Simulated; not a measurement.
Structure of liquid or glassy (it is in mid-quench) carbon (C$_{64}$) (periodic cell): The frame is taken from the quench, at a set temperature of 2025 K (mean kinetic temperature of the ramp that ends there 2238 K), run with the CHGNet potential and a short-range wall. The volume is set by the preparation, not predicted. It is a model cell: composition and starting density were chosen by hand, and all elements were melted together. Levels lie close to the Fermi energy in this frame, and no moments were tried. The stretch lasted under a few ps.

```xyz
64
Lattice="8.1964 0.0000 0.0000 0.0000 8.1964 0.0000 0.0000 0.0000 8.1964" Properties=species:S:1:pos:R:3 pbc="T T T"
C      5.9339     6.0703     3.4354
C      7.6869     4.0272     5.1855
C      1.4762     0.4340     7.8902
C      7.8406     4.6302     3.9484
C      2.6320     5.0700     6.1831
C      2.1921     0.7744     4.0477
C      3.4326     1.7431     7.1668
C      5.9087     6.0211     7.9549
C      1.2926     5.6366     1.5693
C      3.9913     7.1748     3.4713
C      6.5062     2.5915     0.2920
C      3.1252     0.1687     3.2763
C      0.5198     3.8830     3.1784
C      0.5721     2.5783     3.8658
C      1.6655     1.8886     3.3516
C      4.7174     7.7183     0.9693
C      0.2371     0.6448     5.4286
C      5.4344     1.3740     4.1363
C      2.4772     3.9987     0.0426
C      0.0116     7.7169     1.3077
C      5.5153     4.0247     1.6373
C      5.5457     4.5310     2.9486
C      7.7363     8.1781     4.5429
C      5.7299     4.6923     0.4291
C      5.0123     5.6466     4.7139
C      2.9652     3.1829     7.2041
C      4.6149     1.2526     6.4890
C      5.4395     2.6424     1.6219
C      5.1441     7.2549     7.9234
C      3.6604     3.8401     6.2763
C      5.5331     0.3783     1.8593
C      7.1867     0.3719     1.1339
C      2.1999     2.0447     2.0000
C      2.3266     5.1557     7.6814
C      0.2788     6.9302     4.2651
C      1.3662     6.8721     5.0745
C      1.6731     0.0380     5.3241
C      1.9384     3.3059     1.2884
C      5.8899     6.2302     5.5666
C      1.3670     6.0637     0.2686
C      1.0495     4.1687     1.8924
C      2.5658     5.9919     5.2127
C      3.7447     6.2859     4.5545
C      3.0537     0.8406     1.7867
C      4.5268     3.4367     5.3096
C      0.4443     1.8060     6.0049
C      5.5652     7.6891     5.5091
C      5.1763     0.0143     6.6784
C      3.4283     0.2038     0.6796
C      7.5585     6.0092     3.4630
C      1.1420     7.4810     0.4019
C      6.7302     5.8060     6.7271
C      0.1630     6.3922     2.1844
C      2.7199     0.8436     7.8268
C      5.4222     7.5499     3.1009
C      4.9578     4.3350     4.2494
C      5.3207     1.8390     2.7035
C      6.2594     0.0505     4.1777
C      0.3315     1.3158     7.2589
C      7.2716     1.4114     0.0461
C      6.4693     3.7909     7.7142
C      0.0712     2.9063     5.1449
C      4.8645     2.0116     5.2182
C      7.1889     4.4116     6.5828
```

The numbers are results of PBE-D3(BJ), scalar-relativistic without spin-orbit coupling (plane waves to 420 eV, PAW), not measurements. Sampling: one k-point at (1/4, 1/4, 1/4); Fermi-Dirac width 0.1 eV; no spin polarisation. One k-point is coarse where levels lie close to the Fermi energy, as here: forces can move by some tenths of an eV/Å on a denser mesh.

Question: What static pressure (without the ions' kinetic part) does the frame have on this sampling and cutoff?

Answer: 6.31 GPa

Question: Predict the force on each atom.

Answer: 
```tsv
atom	Fx	Fy	Fz
C1	2.20	-0.14	-3.76
C2	-3.71	5.54	5.64
C3	-4.83	1.74	-3.78
C4	1.19	2.97	-1.81
C5	3.39	-1.42	4.76
C6	0.07	-2.25	3.01
C7	1.82	4.38	-1.03
C8	-0.49	0.95	-1.60
C9	-7.07	-3.23	3.35
C10	-2.79	4.86	0.46
C11	-0.79	-4.05	-0.94
C12	1.58	-1.53	-4.36
C13	-1.84	-2.21	-0.93
C14	2.80	3.63	-3.66
C15	-1.32	-0.33	0.37
C16	-4.28	3.66	-3.32
C17	4.70	-2.86	-0.54
C18	1.56	2.42	-3.03
C19	-0.46	-8.53	2.76
C20	1.07	-4.87	2.10
C21	-1.44	2.77	3.44
C22	-1.58	3.29	1.14
C23	-2.97	-2.26	-2.83
C24	2.72	2.40	-3.30
C25	1.30	-0.75	-1.18
C26	3.78	-6.76	0.82
C27	-2.25	4.53	-0.80
C28	2.97	1.41	-3.18
C29	2.67	-1.04	-1.35
C30	-2.54	5.59	-2.85
C31	4.55	-3.65	2.82
C32	-2.84	2.36	-0.69
C33	0.46	0.05	-0.09
C34	-5.13	7.12	-2.65
C35	-4.47	-0.19	-0.03
C36	3.23	-1.65	-0.96
C37	-0.86	3.02	-2.22
C38	0.81	-0.28	-0.91
C39	2.27	3.37	5.27
C40	5.44	1.60	-1.65
C41	1.79	2.69	2.29
C42	-1.53	0.96	-0.71
C43	-0.01	2.19	-3.92
C44	-2.79	2.14	6.57
C45	0.64	-2.78	-3.99
C46	-2.59	7.07	-0.27
C47	3.88	-3.34	-0.97
C48	-0.51	-2.75	2.28
C49	3.62	-1.44	2.28
C50	0.75	-1.35	0.24
C51	-2.68	0.19	-0.65
C52	-1.49	-2.83	-1.99
C53	-0.22	1.77	-0.56
C54	0.64	-3.26	0.34
C55	2.44	-3.19	0.45
C56	0.12	-4.10	0.13
C57	1.09	-5.28	-0.70
C58	-4.51	2.67	3.75
C59	-1.49	-1.62	6.67
C60	1.75	0.23	1.13
C61	0.73	-0.94	1.53
C62	3.73	-9.31	1.46
C63	0.28	0.26	2.63
C64	-2.52	2.39	-0.47
```
(forces in eV/Å)
